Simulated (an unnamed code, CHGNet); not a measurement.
For NiAs-type CoSb, the machine-learned potential CHGNet 0.3.0 (trained on PBE and PBE+U data) gives:

| Property | Result |
|---|---|
| lattice constant a | 3.972 Å |
| lattice parameter c | 5.091 Å |

Problem. What does r²SCAN+SOC in the unnamed code (plane waves, PAW) give for the same quantities?

Solution. 
- lattice constant a: 3.849 Å (shrinks by 3.1 %)
- lattice parameter c: 5.155 Å (rises by 1.3 %)

Changes are worked out from the printed values.

Unless a cell is named, each level is at its own relaxed cell (CHGNet 0.3.0 17.39, r²SCAN+SOC 16.53 Å³/atom).

The unnamed code's density-functional and Hartree–Fock values are scalar-relativistic unless marked +SOC, with PAW data made under PBE.

The unnamed code is a first-principles code.
